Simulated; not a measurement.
```
BAs
1.0
    0.01407     2.39482     2.40829
    2.43666    -0.00012     2.42248
    2.45073     2.42308    -0.01419
As B
1 1
Cartesian
  3.67395   3.61346   3.61458
  0.00215  -0.00012  -0.00214
```

No spin polarisation.

The values are results of plane-wave PAW DFT at the PBE level (unnamed code 420 eV), without spin-orbit coupling, earlier PAW set, not measurements. Settings: 12×12×12 k-points, 0.05 eV Fermi–Dirac smearing.

Question: Predict the space group, smallest direct gap and band gap.

Answer: 
- Space group: P1 (No. 1)
- Smallest direct gap: 2.99 eV
- Band gap: 1.08 eV

The cells carry an imposed strain or load. Stability against distortions was not tested. The cell was made from BAs in the zinc blende structure (space group F-43m, No. 216) by this change: strain tensor (xx, yy, zz, yz, xz, xy) = (+1.33, +0.18, +0.74, −0.59, +0.00, +0.59) %.
